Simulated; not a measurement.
NH3 on monolayer 1H MoS2, one in a 3x3 cell, started at the site 'over Mo at depth 1.6 Å'

Host crystal: monolayer 1H MoS2, with a band gap (PBE, scalar-relativistic without spin-orbit coupling).

Calculation: HSE06, at the PBE geometry (plane waves to 420 eV, PAW).

Set-up: 31 atoms; mesh 2x2x1; 0.01 eV smearing; dipole correction on; single point; no symmetry held, on the structure that PBE left; no spin, no spin-orbit, no U, no dispersion correction. At the end no host atom lies within bonding distance. In PBE it is, or lies within 0.03 eV of, the lowest of the starts that converged; the order may differ at this level.

```
Property                                                                                                               Result
--------------------------------------------------------------------------------------  -------------------------------------
adsorption energy against NH3(g) at the same level                                                                  -0.017 eV
change of the step from the bottom to the top vacuum level, against the clean slab                                   -0.73 eV
height of the binding atom over the mean of the host atoms within 0.3 Å of the top one                                3.240 Å
nearest host atoms of the binding atom                                                  S at 3.72 Å, S at 3.72 Å, S at 3.73 Å
cost                                                                                             very roughly 80 core-minutes
```

A negative adsorption energy means that the adsorbate is more stable on the surface than in its reference.
